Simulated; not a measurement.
A periodic model of liquid or glassy (it is in mid-quench) Si$_{48}$N$_{60}$: The frame is taken from the quench, at a set temperature of 1485 K (mean kinetic temperature of the ramp that ends there 1725 K), run with the CHGNet potential and a short-range wall. N atoms were pushed apart under 1.9 Å during the dynamics, to hinder bonds among them. The volume is set by the preparation, not predicted. It is a model cell: composition and starting density were chosen by hand, and all elements were melted together. Formal charges leave 12 electrons over. Levels lie close to the Fermi energy in this frame, and no moments were tried. The stretch lasted under a few ps.

```xyz
108
Lattice="10.7491 0.0000 0.0000 0.0000 10.7491 0.0000 0.0000 0.0000 10.7491" Properties=species:S:1:pos:R:3 pbc="T T T"
Si     4.2417     4.8896    10.1211
Si     4.3528     2.5605     8.2144
Si     9.4470     0.9316     0.6578
Si     1.0099     7.2648     7.9067
Si     8.7332     7.6280     4.0303
Si     7.1162     0.8657     9.5296
Si     2.9350     9.1266     8.9139
Si     5.6884     1.5074     5.4907
Si     2.1095     9.1461     2.9541
Si     2.4186     5.4796     7.6186
Si     6.2032     9.0286     5.3930
Si     6.7143     5.3785     8.3510
Si     9.2871     6.5944    10.6290
Si     4.3179     0.5142     3.4202
Si     4.1877     6.3020     1.7978
Si     5.1913     8.8052     9.9959
Si     4.4805     7.2825     7.4686
Si     7.5284     5.3460     2.5086
Si     0.4938     1.0689     2.0414
Si     5.4785     6.2329     5.4763
Si     2.0728     0.7851     7.8816
Si     5.6019     2.7986     0.1555
Si     9.3545     8.8932     6.3620
Si     8.1773     0.5570     5.2666
Si     7.0863     1.1396     2.1561
Si     6.1873     9.0942     2.5152
Si    10.1607     4.6997     8.2293
Si     9.6853     0.1076     8.6483
Si     2.7397    10.4445     0.8312
Si     8.5213     2.8857     4.5080
Si     3.5955     9.9241     5.9445
Si     7.3798     8.5999     8.4686
Si     8.9861     9.4110     1.4537
Si     8.4290     2.6798     7.5752
Si     0.9411     7.7412     5.0778
Si    10.6908     3.7948     0.8044
Si     2.0742     5.0839     0.9892
Si     0.6530     2.5175     4.5429
Si    10.2932     5.2775     3.4840
Si     3.8775     7.5368     4.1179
Si    10.2689    10.1934     3.8646
Si     5.7574     3.5720     2.8219
Si     2.3570     5.1454     4.0960
Si     6.7345     6.6537     0.1619
Si     2.6369     2.4137     0.0604
Si     0.4504     8.9247    10.7360
Si     0.4908     2.0698     6.6493
Si     3.3788     2.4418     5.5305
N      2.8851     1.7818     9.0555
N      3.8608     6.0112     5.0490
N      1.2921     8.4844     9.2947
N      7.8161     8.0221     5.5647
N      4.8439     8.9264     6.5918
N      2.5888    10.0050     7.5141
N      0.2801     8.0430     6.5538
N     10.3064     8.4472     4.1239
N      5.9539     5.0038     9.9265
N      3.9427     0.5184     5.1073
N      0.4157     0.7663     7.8308
N      8.7309     9.4868     7.9194
N      9.5831    10.5678     5.6656
N      3.2595    10.4266     2.3880
N      0.2869     5.2421     1.8162
N      8.2830     1.3276     3.6578
N     10.2216     3.6222     4.1363
N      5.7974     8.0330     0.9348
N      3.0417     4.8333     2.4472
N      2.2632     8.9919     4.8487
N      0.6418     0.9172     3.6956
N      9.8490     7.9674     0.7360
N      3.2215     7.6981     2.5755
N      5.6589     2.0924     9.5083
N      2.6818     7.0437     7.3378
N      5.8469     6.4964     7.3744
N      3.9804     3.5325     0.4723
N      8.0934     9.0907     3.0750
N      6.5169     0.0419     5.5595
N      5.8066     0.0276     2.5478
N     10.0985     4.8918     9.9972
N      3.5021     4.4358     8.4796
N      2.0595     1.6647     6.2531
N      7.9034     4.1696     8.0732
N      6.5350     9.8504     9.1683
N      2.1511     3.8162     4.9846
N      7.8198     5.8888     1.0182
N      0.7414     5.6696     7.8670
N      8.5609     1.1428     8.6882
N      1.4845     9.1588     1.3435
N      7.3025     3.7851     3.5196
N      3.3041     6.1945     0.2361
N      1.4919     3.6652     0.0227
N      7.7235     0.5835     0.5740
N     10.0301     2.3717     1.3328
N      5.3265     8.4806     3.7700
N      7.7339     7.0138     9.3211
N      5.5639     5.5003     2.9020
N     10.3070     3.1790     7.5961
N      0.9096     6.2127     4.1550
N      4.7289     2.5172     6.5685
N      3.7624     9.8299    10.3919
N      1.8998     1.1810     0.9038
N     10.2485    10.5263    10.3027
N      6.5380     2.6708     1.5262
N      4.1222     8.0335     8.8838
N     10.0214    10.5217     2.1284
N      7.5908     2.2954     5.8054
N      4.8714     2.4040     3.9523
N      8.8091     6.1403     3.4447
```

Computed with PBE, scalar-relativistic without spin-orbit coupling (plane waves to 420 eV, PAW). Sampling: the zone centre alone; Fermi-Dirac width 0.1 eV; no spin polarisation. One k-point is coarse where levels lie close to the Fermi energy, as here: forces can move by some tenths of an eV/Å on a denser mesh.

Problem. What static pressure (without the ions' kinetic part) does the frame have on this sampling and cutoff?

Solution. 1.71 GPa

Problem. What forces act on the atoms?

Solution. 
```csv
atom,Fx,Fy,Fz
Si1,-2.15,1.39,-2.01
Si2,-2.23,1.73,3.20
Si3,-1.88,-1.68,-1.74
Si4,-0.20,6.17,1.06
Si5,-1.32,5.97,1.11
Si6,-2.63,-2.82,2.29
Si7,-2.56,0.98,2.32
Si8,-0.03,1.64,-0.67
Si9,1.13,-0.65,-0.98
Si10,1.36,-6.13,-0.40
Si11,0.12,-2.13,0.82
Si12,1.48,0.08,1.61
Si13,-0.30,-3.57,-1.31
Si14,0.90,0.88,-2.17
Si15,-1.83,-0.07,1.79
Si16,0.61,1.74,1.35
Si17,-3.72,4.85,-0.54
Si18,-2.16,-1.25,5.35
Si19,2.49,1.54,-0.28
Si20,4.22,-1.94,-0.38
Si21,0.31,1.10,-0.32
Si22,-1.55,3.67,2.75
Si23,-0.08,0.10,0.50
Si24,-2.82,1.43,-1.79
Si25,1.21,-0.43,1.02
Si26,2.60,-0.56,-2.17
Si27,-1.66,0.75,2.96
Si28,7.53,-5.90,-1.05
Si29,-0.83,-2.77,-0.28
Si30,-0.28,2.32,-5.13
Si31,-4.01,-4.56,3.76
Si32,0.41,-1.33,-0.79
Si33,-3.38,-4.44,-0.27
Si34,1.63,0.37,-0.70
Si35,-0.45,0.52,-3.06
Si36,0.29,4.60,-3.56
Si37,-0.99,-0.46,2.41
Si38,1.53,-0.17,-0.32
Si39,3.09,0.02,-1.48
Si40,0.20,1.22,0.58
Si41,0.61,0.75,1.53
Si42,-0.92,1.54,3.06
Si43,2.18,2.81,-2.52
Si44,-4.28,1.94,-3.95
Si45,-0.60,1.56,-3.10
Si46,-0.27,0.10,0.76
Si47,-3.23,-0.10,1.40
Si48,-2.47,1.43,-2.73
N49,1.56,0.33,-0.24
N50,-3.70,1.14,-1.92
N51,-0.46,-1.36,-0.62
N52,1.45,1.62,0.24
N53,0.91,-0.85,-2.61
N54,2.64,-0.05,-1.74
N55,-3.21,0.66,2.22
N56,0.33,-0.18,0.76
N57,-0.67,0.88,0.94
N58,1.63,1.78,-1.68
N59,-3.57,-0.72,0.86
N60,3.26,-1.05,-1.10
N61,1.14,-2.00,-1.72
N62,1.29,0.49,4.82
N63,-0.47,-2.35,-0.63
N64,-0.95,-0.64,-1.22
N65,-4.25,2.18,-0.74
N66,0.59,0.12,-0.72
N67,-0.84,2.01,1.19
N68,2.38,-1.66,-0.91
N69,0.75,1.48,1.18
N70,0.85,0.69,-0.98
N71,0.36,-1.99,0.78
N72,1.92,-3.50,-5.36
N73,0.94,1.26,-1.34
N74,2.27,-4.03,-0.60
N75,2.76,-3.17,-1.30
N76,-1.88,-1.75,-2.03
N77,1.83,-2.09,-0.16
N78,0.52,1.50,0.07
N79,-1.84,1.40,2.27
N80,1.78,-0.30,1.23
N81,2.57,-0.78,3.28
N82,-0.80,1.67,-0.15
N83,-2.44,2.36,2.92
N84,0.18,-5.78,1.66
N85,4.27,-0.30,-0.86
N86,-0.37,-2.35,0.02
N87,-6.50,8.50,-1.10
N88,-0.11,1.84,-3.34
N89,2.85,2.58,0.30
N90,0.41,-2.10,-0.88
N91,0.26,1.32,1.70
N92,0.60,1.59,-0.61
N93,0.36,-2.78,0.40
N94,0.24,0.46,4.08
N95,0.53,-0.74,2.17
N96,1.82,-1.14,-3.31
N97,-1.98,-0.73,-0.82
N98,1.09,-0.25,1.89
N99,1.07,-0.19,1.25
N100,-0.39,0.71,-0.95
N101,-1.13,-0.28,0.35
N102,-0.18,0.11,0.07
N103,-1.61,-0.14,-0.28
N104,3.38,-1.51,2.46
N105,0.77,1.61,-0.74
N106,0.95,-1.15,4.40
N107,-0.22,-1.54,-0.35
N108,-0.01,-3.10,-0.46
```
(forces in eV/Å)
